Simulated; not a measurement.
The parent structure is KBr in the rock salt structure (space group Fm-3m, No. 225; a = 6.705 Å). Axes: x, y, z lie along the cube axes.

Calculations: PBE (PAW; 420 eV plane waves; no SOC).

Before the change:

* **Valence-band top at Γ**: 0.00, 0.00, 0.00 eV
* **Band gap**: 4.31 eV

It is then changed as follows: compressive biaxial strain of 1.67 % in the plane normal to [111], as in epitaxy on a mismatched substrate; the out-of-plane cell vector and the atoms relax.

Task: How does this affect the valence-band top at Γ, energy relative to the base, ratio −ε⊥/ε∥ and band gap?

Result: The valence-band top at Γ (three highest levels, from the VBM) becomes 0.00, 0.00, -0.07 eV (base: 0.00, 0.00, 0.00 eV); the energy goes up by 1.4 meV/atom; the ratio −ε⊥/ε∥ comes out as 0.97; the band gap grows by 0.02 eV to 4.33 eV.

Gaps are read on the SCF mesh and a high-symmetry path. Whether these cells are dynamically stable was not tested.
